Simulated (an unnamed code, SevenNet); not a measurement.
For LiZnPS4 (I-4, No. 82), the machine-learned potential SevenNet-0 (trained on PBE and PBE+U data) gives:

| Quantity | Result |
|---|---|
| lattice parameter a | 5.796 Å |
| lattice parameter c | 9.144 Å |

What does PBEsol (unnamed code, PAW) give for the same quantities?


- lattice constant a: 5.729 Å (falls by 1.2 %)
- lattice parameter c: 8.876 Å (falls by 2.9 %)

Changes are worked out from the printed values.

Unless a cell is named, each level is at its own relaxed cell (SevenNet-0 21.94, PBEsol 20.81 Å³/atom).

The unnamed code's density-functional and Hartree–Fock values are scalar-relativistic unless marked +SOC, with PAW data made under PBE.
